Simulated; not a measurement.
```
GaSb
1.0
    0.00000     3.10020     3.10020
    3.10020     0.00000     3.10020
    3.10020     3.10020     0.00000
Ga Sb
1 1
Direct
  0.00000   0.00000   0.00000
  0.75000   0.75000   0.75000
```

Computed with PBEsol with spin-orbit coupling, rigid bands (plane waves, PAW). Condition of this run: hydrostatic pressure -2 GPa with spin-orbit coupling (the target of the relaxation). How the cell was made: cell and atoms relaxed with PBEsol, then loaded as said.

Problem. Is this a good metal at this level?

Solution. No. No gap shows, but r2SCAN opens one on the same cell, so the missing gap may be the functional's error (that test had no spin-orbit coupling). N(E_F) = 0.0137 states/eV a cell at 300 K and the Drude plasma energy along the best axis is 0.23 eV, far under the several eV or more of a simple or noble metal.
